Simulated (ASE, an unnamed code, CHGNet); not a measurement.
# Formation enthalpy of L1₂ (Cu3Au-type) Cu3Au: levels of theory against measurement

Reference value: -0.074 eV/atom (measured, 320 K, not corrected to a static lattice; as tabulated in Nepal et al. (2019), arXiv:1905.09348).

| level (code) | value (eV/atom) |
|---|---|
| EMT (ASE) | -0.010 |
| CHGNet 0.3.0 | -0.037 |
| LDA (unnamed code) | -0.041 |
| PBE (unnamed code) | -0.041 |
| PBE-D3(BJ) (unnamed code) | -0.031 |
| PBE-D4 (unnamed code) | … |
| HSE06 (unnamed code) | … |

Question: Complete the blanks.

Answer: 
- PBE-D4 (unnamed code), value (eV/atom): -0.019
- HSE06 (unnamed code), value (eV/atom): -0.080

Differences against the reference: EMT +0.064 eV/atom, CHGNet 0.3.0 +0.037 eV/atom, LDA +0.033 eV/atom, PBE +0.033 eV/atom, PBE-D3(BJ) +0.043 eV/atom, PBE-D4 +0.055 eV/atom, HSE06 -0.006 eV/atom.

Leaving aside EMT (such potentials are often fitted to it): Once the reference is moved by up to 0.030 eV/atom (a margin picked here for doubts on the reference and the settings, and for temperature and zero-point motion) and values within 0.010 eV/atom count as equal, the nearest can be HSE06 (-0.006 eV/atom), LDA (+0.033 eV/atom), PBE (+0.033 eV/atom), CHGNet 0.3.0 (+0.037 eV/atom) or PBE-D3(BJ) (+0.043 eV/atom).

The reference isn't brought to a static lattice, while the calculations are for one, so the differences are not the levels' errors alone.  Density-functional levels without +SOC have no spin–orbit coupling, which shifts binding energies of heavy elements. HSE06: exact exchange on metals is sensitive to the k mesh and can open a false gap. Each level is taken at its own relaxed cell. The unnamed code's density-functional and Hartree–Fock values are scalar-relativistic unless marked +SOC, with PAW data made under PBE.

Empirical potentials (EMT) are fitted to chosen data: where that held the value shown, agreement is built in, and what lay outside the fit can be far off. Machine-learned potentials (CHGNet 0.3.0) are trained on DFT data: a solid inside that data is no test of them.

Differences are worked out from the printed values.
